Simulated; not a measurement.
**Several settings converged on MgBr2 (P-3m1, 3 atoms in the cell)**

```
MgBr2
1.0
    3.83818     0.00000     0.00000
   -1.91909     3.32396     0.00000
    0.00000     0.00000     6.36991
Mg Br
1 2
Direct
  0.00000   0.00000   0.00000
  0.33333   0.66667   0.23348
  0.66667   0.33333   0.76652
```

Base method: LDA (PW92), default PAW files made with PBE (plane waves).

Base settings: basis.ecutwfc = 30.9 Ry; kpoints.mp_grid.grid = 8 8 4; hamiltonian.xc = lda; hamiltonian.pseudopotentials = {kind: paw} (the program's default PAW files); scf.occupations.method = fixed.

The count of work is k-points × plane waves × bands × iterations; it is no time. 

**The force threshold of a relaxation**

On MgBr₂ (P3m1, 3 atoms in the cell): one atom moved by 0.15 angstrom.

In this ladder: relax = atoms.

The mesh stays at the base's, so the ladder's end is converged at best in this setting alone.

Only quantities that move along the ladder and can be compared are tabulated.

| relax.f_tol | free energy less the last step's (meV/atom) | largest force left (eV/Å) | relaxation steps |
|---|---|---|---|
| 0.2 eV/Å | 0.66 | 0.1173 | 3 |
| 0.1 eV/Å | 0.27 | 0.0811 | 3 |
| 0.05 eV/Å | 0.00 | 0.0032 | 4 |
| 0.03 eV/Å | 0.00 | 0.0032 | 4 |
| 0.02 eV/Å | 0.00 | 0.0032 | 5 |
| 0.01 eV/Å | 0.00 | 0.0032 | 5 |
| 0.005 eV/Å | 0.00 | 0.0032 | 5 |
| 0.001 eV/Å | 0.00 | 0.0003 | 6 |

Coarsest relax.f_tol that holds the free energy within 0.5 meV/atom of the last step, with all finer ones: 0.1 eV/Å; the step before is off by 0.66 meV/atom.

Coarsest relax.f_tol that holds the largest force left within 0.01 eV/Å of the last step, with all finer ones: 0.05 eV/Å; the step before is off by 0.081 eV/Å.

**The size of the supercell around a displaced atom**

On MgBr2 (P-3m1, 3 atoms in the cell), and larger cells.

In this ladder: scf.occupations.method = fermi_dirac; scf.occupations.width = 0.0037 Ry.

Steps: 1 x 1 x 1 supercell, one Br atom moved by 0.02 angstrom along z; 2 x 1 x 1 supercell, one Br atom moved by 0.02 angstrom along z; and so on, with the mesh thinned in proportion.

Only quantities that move along the ladder and can be compared are tabulated.

| atoms | largest change of a force by the displacement (eV/Å) | count of work / last |
|---|---|---|
| 3 | 0.0911 | 0.017 |
| 6 | 0.0863 | 0.081 |
| 12 | 0.0839 | 0.11 |
| 24 | 0.0848 | 0.26 |
| 54 | 0.0841 | 1.0 |

Smallest size that holds the largest change of a force by the displacement within 0.005 eV/Å of the last step, with all finer ones: 6, at 0.081 of the last step's count of work; the step before is off by 0.0070 eV/Å.

On the base run: the starting cell comes from a database of computed structures (which also holds hypothetical and non-ambient phases and stackings), without a prior relaxation at this level. Its lattice was rescaled by up to half a per cent.

Keys are those of the program.
